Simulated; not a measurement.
A structure of fcc Ir (1 1 1) on corundum (0 0 1) (film strained to the substrate, started from cuts of the bulks and a machine-learned relaxation; slabs Al12O18 and Ir15, which can lie off the formulas) off equilibrium:

```yaml
crystal:
  lattice:
    - [4.80875, 0.00000, -0.00533]
    - [-2.40438, 4.16450, -0.00331]
    - [-0.63074, 1.69684, 25.94213]
  atoms:
    - { symbol: Al, position: [0.98042, 0.95890, 0.11964] }
    - { symbol: Al, position: [0.65026, 0.31896, 0.05788] }
    - { symbol: Al, position: [0.31523, 0.63057, 0.10946] }
    - { symbol: Al, position: [0.64443, 0.26174, 0.19157] }
    - { symbol: O, position: [0.65977, 0.96580, 0.07568] }
    - { symbol: O, position: [0.29437, 0.29927, 0.07681] }
    - { symbol: O, position: [0.62362, 0.61084, 0.15935] }
    - { symbol: O, position: [0.31068, 0.91663, 0.15947] }
    - { symbol: O, position: [0.00397, 0.29745, 0.15950] }
    - { symbol: O, position: [0.99470, 0.66472, 0.07645] }
    - { symbol: Al, position: [0.63964, 0.22048, 0.29543] }
    - { symbol: Al, position: [0.31048, 0.58701, 0.21091] }
    - { symbol: Al, position: [0.97379, 0.89457, 0.27576] }
    - { symbol: Al, position: [0.30246, 0.52887, 0.36030] }
    - { symbol: O, position: [0.33713, 0.24170, 0.24365] }
    - { symbol: O, position: [0.94821, 0.54554, 0.24379] }
    - { symbol: O, position: [0.27628, 0.87386, 0.32752] }
    - { symbol: O, position: [0.97218, 0.18090, 0.32756] }
    - { symbol: O, position: [0.66474, 0.56948, 0.32756] }
    - { symbol: O, position: [0.64108, 0.93408, 0.24374] }
    - { symbol: Al, position: [0.29603, 0.49238, 0.46176] }
    - { symbol: Al, position: [0.96780, 0.85541, 0.37960] }
    - { symbol: Al, position: [0.62918, 0.16238, 0.45157] }
    - { symbol: Al, position: [0.95843, 0.80668, 0.51302] }
    - { symbol: O, position: [0.98812, 0.50797, 0.41177] }
    - { symbol: O, position: [0.60714, 0.82008, 0.41184] }
    - { symbol: O, position: [0.94961, 0.15705, 0.49410] }
    - { symbol: O, position: [0.61461, 0.45665, 0.49535] }
    - { symbol: O, position: [0.31460, 0.82176, 0.49524] }
    - { symbol: O, position: [0.30134, 0.20122, 0.41183] }
    - { symbol: Ir, position: [0.28847, 0.54856, 0.61823] }
    - { symbol: Ir, position: [0.94863, 0.86836, 0.61213] }
    - { symbol: Ir, position: [0.61471, 0.21369, 0.61878] }
    - { symbol: Ir, position: [0.26825, 0.84900, 0.69957] }
    - { symbol: Ir, position: [0.94535, 0.17940, 0.69915] }
    - { symbol: Ir, position: [0.61571, 0.52347, 0.70054] }
    - { symbol: Ir, position: [0.27871, 0.15173, 0.78479] }
    - { symbol: Ir, position: [0.94420, 0.47525, 0.78494] }
    - { symbol: Ir, position: [0.60574, 0.82097, 0.78464] }
    - { symbol: Ir, position: [0.28126, 0.45907, 0.87014] }
    - { symbol: Ir, position: [0.93391, 0.78192, 0.86839] }
    - { symbol: Ir, position: [0.60165, 0.12893, 0.87104] }
    - { symbol: Ir, position: [0.26230, 0.74812, 0.95141] }
    - { symbol: Ir, position: [0.93663, 0.08091, 0.95038] }
    - { symbol: Ir, position: [0.60916, 0.41249, 0.95818] }
```

Method: PBE (plane waves to 420 eV, PAW). Spin–orbit coupling is left out; the runs are not spin-polarised. Its k-point mesh 6×6×1, Fermi–Dirac width 0.05 eV.

Q: What forces act on the atoms (eV/Å, in the order given), and what is the pressure?

A: 
| atom | Fx | Fy | Fz |
|---|---|---|---|
| Al1 | -0.012 | -0.004 | 0.581 |
| Al2 | 0.102 | -0.134 | 0.243 |
| Al3 | 0.001 | 0.038 | 0.573 |
| Al4 | -0.019 | 0.012 | 0.342 |
| O5 | -0.141 | 0.210 | -0.284 |
| O6 | 0.321 | 0.075 | -0.381 |
| O7 | 0.004 | 0.088 | -0.253 |
| O8 | -0.075 | -0.026 | -0.273 |
| O9 | 0.057 | -0.028 | -0.262 |
| O10 | -0.013 | -0.273 | -0.373 |
| Al11 | -0.011 | 0.007 | -0.035 |
| Al12 | -0.013 | 0.013 | 0.187 |
| Al13 | -0.008 | 0.008 | 0.033 |
| Al14 | -0.015 | 0.002 | -0.209 |
| O15 | -0.061 | 0.029 | -0.084 |
| O16 | 0.033 | 0.049 | -0.100 |
| O17 | 0.040 | -0.014 | 0.094 |
| O18 | -0.019 | 0.059 | 0.099 |
| O19 | -0.049 | -0.026 | 0.089 |
| O20 | -0.004 | -0.035 | -0.090 |
| Al21 | -0.011 | 0.035 | -0.661 |
| Al22 | -0.015 | 0.009 | -0.366 |
| Al23 | -0.013 | -0.013 | -0.665 |
| Al24 | 0.120 | -0.134 | -0.181 |
| O25 | -0.004 | -0.080 | 0.297 |
| O26 | -0.063 | 0.045 | 0.309 |
| O27 | 0.197 | -0.226 | 0.415 |
| O28 | 0.153 | 0.184 | 0.372 |
| O29 | -0.247 | -0.164 | 0.362 |
| O30 | 0.071 | 0.038 | 0.290 |
| Ir31 | -0.072 | 0.132 | -0.805 |
| Ir32 | -0.106 | 0.271 | 1.040 |
| Ir33 | -0.115 | -0.044 | -1.038 |
| Ir34 | 0.251 | 0.039 | -0.014 |
| Ir35 | 0.089 | 0.000 | 0.185 |
| Ir36 | 0.045 | -0.169 | 0.076 |
| Ir37 | -0.149 | -0.010 | -0.042 |
| Ir38 | -0.295 | 0.374 | -0.038 |
| Ir39 | 0.128 | -0.067 | 0.048 |
| Ir40 | -0.060 | -0.256 | -0.112 |
| Ir41 | 0.099 | 0.013 | 0.057 |
| Ir42 | 0.223 | -0.303 | -0.188 |
| Ir43 | 0.062 | 0.171 | 0.815 |
| Ir44 | -0.195 | 0.068 | 1.135 |
| Ir45 | -0.210 | 0.033 | -1.186 |

Pressure: -2.41 GPa.
